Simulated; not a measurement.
A periodic model of amorphous Ti₂₀O₄₅Nb₂:

```yaml
crystal:
  lattice:
    - [9.70903, -0.10043, 0.14687]
    - [-0.10043, 9.36835, 0.04722]
    - [0.14687, 0.04722, 9.13701]
  atoms:
    - { symbol: Ti, position: [0.31730, 0.37694, 0.21954] }
    - { symbol: Ti, position: [0.07486, 0.35569, 0.44139] }
    - { symbol: Ti, position: [0.53636, 0.12634, 0.48533] }
    - { symbol: Ti, position: [0.75871, 0.91181, 0.89511] }
    - { symbol: Ti, position: [0.71709, 0.13685, 0.13900] }
    - { symbol: Ti, position: [0.25578, 0.09736, 0.67915] }
    - { symbol: Ti, position: [0.05556, 0.08301, 0.28666] }
    - { symbol: Ti, position: [0.19111, 0.51982, 0.88892] }
    - { symbol: Ti, position: [0.39940, 0.46913, 0.57076] }
    - { symbol: Ti, position: [0.25166, 0.83052, 0.51137] }
    - { symbol: Ti, position: [0.44557, 0.69163, 0.31058] }
    - { symbol: Ti, position: [0.05939, 0.69567, 0.30051] }
    - { symbol: Ti, position: [0.62869, 0.71531, 0.61958] }
    - { symbol: Ti, position: [0.90641, 0.49948, 0.75246] }
    - { symbol: Ti, position: [0.74155, 0.79610, 0.24554] }
    - { symbol: Ti, position: [0.43581, 0.11489, 0.95788] }
    - { symbol: Ti, position: [0.95577, 0.81114, 0.66020] }
    - { symbol: Ti, position: [0.00534, 0.19060, 0.95409] }
    - { symbol: Ti, position: [0.86953, 0.15904, 0.61363] }
    - { symbol: Ti, position: [0.46537, 0.75906, 0.94586] }
    - { symbol: O, position: [0.00914, 0.51236, 0.33498] }
    - { symbol: O, position: [0.26218, 0.73949, 0.30124] }
    - { symbol: O, position: [0.40976, 0.17321, 0.77203] }
    - { symbol: O, position: [0.93802, 0.19429, 0.41218] }
    - { symbol: O, position: [0.62579, 0.08648, 0.30903] }
    - { symbol: O, position: [0.61869, 0.06011, 0.96198] }
    - { symbol: O, position: [0.57470, 0.52694, 0.62445] }
    - { symbol: O, position: [0.38643, 0.22781, 0.10910] }
    - { symbol: O, position: [0.68243, 0.74550, 0.94651] }
    - { symbol: O, position: [0.93758, 0.36206, 0.61321] }
    - { symbol: O, position: [0.75866, 0.61075, 0.18870] }
    - { symbol: O, position: [0.75289, 0.87362, 0.69445] }
    - { symbol: O, position: [0.15968, 0.25141, 0.27755] }
    - { symbol: O, position: [0.34864, 0.93895, 0.98229] }
    - { symbol: O, position: [0.38734, 0.99853, 0.53281] }
    - { symbol: O, position: [0.79107, 0.94435, 0.11200] }
    - { symbol: O, position: [0.95346, 0.86555, 0.86620] }
    - { symbol: O, position: [0.16965, 0.22795, 0.58400] }
    - { symbol: O, position: [0.05109, 0.62255, 0.78666] }
    - { symbol: O, position: [0.61974, 0.76863, 0.41649] }
    - { symbol: O, position: [0.68688, 0.14804, 0.59883] }
    - { symbol: O, position: [0.16116, 0.97103, 0.38529] }
    - { symbol: O, position: [0.18956, 0.88659, 0.70368] }
    - { symbol: O, position: [0.38711, 0.68287, 0.52615] }
    - { symbol: O, position: [0.08314, 0.72773, 0.51477] }
    - { symbol: O, position: [0.64497, 0.31893, 0.10401] }
    - { symbol: O, position: [0.48829, 0.55839, 0.96108] }
    - { symbol: O, position: [0.27030, 0.70644, 0.91883] }
    - { symbol: O, position: [0.82709, 0.64138, 0.63832] }
    - { symbol: O, position: [0.08193, 0.02051, 0.09410] }
    - { symbol: O, position: [0.77065, 0.46965, 0.89029] }
    - { symbol: O, position: [0.23051, 0.46954, 0.08425] }
    - { symbol: O, position: [0.96219, 0.99120, 0.59058] }
    - { symbol: O, position: [0.87302, 0.14064, 0.82958] }
    - { symbol: O, position: [0.07108, 0.74697, 0.09730] }
    - { symbol: O, position: [0.46373, 0.29660, 0.47932] }
    - { symbol: O, position: [0.90364, 0.81265, 0.33504] }
    - { symbol: O, position: [0.04344, 0.37540, 0.89642] }
    - { symbol: O, position: [0.25575, 0.44984, 0.42197] }
    - { symbol: O, position: [0.89756, 0.20166, 0.13048] }
    - { symbol: O, position: [0.52143, 0.79215, 0.15612] }
    - { symbol: O, position: [0.15491, 0.09335, 0.86095] }
    - { symbol: O, position: [0.50472, 0.79702, 0.75493] }
    - { symbol: O, position: [0.30155, 0.45601, 0.74259] }
    - { symbol: O, position: [0.47481, 0.51042, 0.25236] }
    - { symbol: Nb, position: [0.65281, 0.51028, 0.04961] }
    - { symbol: Nb, position: [0.14301, 0.87369, 0.94982] }
```

Methods: PBE, scalar-relativistic without spin-orbit coupling; r2SCAN, scalar-relativistic without spin-orbit coupling; HSE06, scalar-relativistic without spin-orbit coupling. Neutral PBE cell, relaxed on the zone centre alone; sampling for its pressure and energy: a 2×2×2 Γ-centred mesh; Fermi-Dirac width 0.02 eV; no spin polarisation. Exact exchange is cut at the faces of this 9 Å cell, which leaves hybrid gaps a finite-size error.

It comes from a melt-quench run on a machine-learned potential (CHGNet), relaxed afterwards by DFT. O atoms were pushed apart under 1.9 Å during the dynamics, to hinder bonds among them. The hot cell was widened where its pressure passed 15 GPa and brought back towards the set density. It is the lowest in DFT energy of 2 quenches. It is a model cell: composition and starting density were chosen by hand, and all elements were melted together. No dispersion term was used. Its density started from a set value of 3.72 and ended at 3.72 g/cm³. Cooling (nominally 300 K/ps over its main leg) ran many orders faster than in experiment, which tends to leave more defects and strain. One small periodic cell is one sample of the glass; other quenches scatter about these values. The volume was held where the preparation left it and the shape relaxed.

Problem. Give the pressure, the energy against reference phases and the spacing of the highest filled and lowest empty levels.

Solution. 
| Quantity | Value |
|---|---|
| Pressure on a 2×2×2 Γ-centred mesh | 2.24 GPa |
| Largest force and stress component on that mesh (the relaxation ran on the zone centre alone) | 0.13 eV/Å and 2.3 GPa |
| Energy relative to anatase TiO2 + Nb2O5 (C2/m) (lowest mix at this level among the phases computed, not always the ambient ones) | 0.149 eV/atom |
| Level gap on a 2×2×2 Γ-centred mesh (PBE) | 2.48 eV |
| Level gap at the zone centre (PBE) | 2.55 eV |
| Level gap at the zone centre (r2SCAN) | 2.90 eV |
| Level gap at the zone centre (HSE06) | 4.04 eV |
| Distance between the nearest levels spread over more than a fifth of the atoms or a third of the atoms of their main element (six at least) (PBE, zone centre) | 2.62 eV |

Problem. At PBE and the zone centre, how localised are the states just below and above the Fermi level (participation number: the atoms over which a state spreads)?

Solution. The highest filled state is spread over 12.2 atoms' worth, largest on O29, with weights by element (charge in smoothed Voronoi cells) O 0.94, Ti 0.06, Nb 0.00. The lowest empty state is spread over 15.2 atoms' worth, largest on Ti10, with weights by element (charge in smoothed Voronoi cells) Ti 0.64, O 0.23, Nb 0.13.

At PBE the highest filled level is only partly localised: it still spreads over many O atoms.

Bonds are counted up to Ti-Ti 3.12 Å, Ti-O 2.62 Å, Ti-Nb 3.12 Å, O-O 1.58 Å, O-Nb 2.53 Å, Nb-Nb 3.12 Å. Two cations that share two anions don't count as bonded, nor two that share one unless they lie closer than Ti-Ti 3.04 Å, Ti-Nb 3.04 Å, Nb-Nb 3.04 Å.

Added carriers, by PBE, scalar-relativistic without spin-orbit coupling on the zone centre alone. Charged cells keep the cell fixed and stand in a uniform background, with no image correction, at a width of 0.01 eV; where the count is odd the moment is locked at 1 μB, unless the neutral cell bore moments. Each starts from the undistorted neutral geometry alone. PBE's self-interaction favours spread-out carriers, so it can miss traps that a hybrid finds.

Problem. What happens at PBE when the cell takes an extra electron and the atoms relax?

Solution. Relaxation lowers the charged cell by 0.07 eV. The largest moves are O57 0.07 Å, O62 0.07 Å, O23 0.04 Å, O50 0.04 Å. The level that holds the added charge spreads over 12.9 atoms' worth, most on Ti10 (weight 0.20): a partly localised carrier. No bond crosses its cut-off with a change of over 0.15 Å (metal-metal contacts aside). Made neutral again at that geometry, the cell lies +0.11 eV from the neutral start.

Problem. What happens at PBE when the cell takes a hole and the atoms relax?

Solution. Relaxation lowers the charged cell by 0.30 eV. The largest moves are Ti4 0.31 Å, O46 0.29 Å, O29 0.28 Å, O26 0.22 Å. The level that was emptied spreads over 4.0 atoms' worth, most on O29 (weight 0.46): a localised (trapped) carrier, which neighbours of that atom can share. Bonds broken: O29-Nb66. Made neutral again at that geometry, the cell lies +0.73 eV from the neutral start.
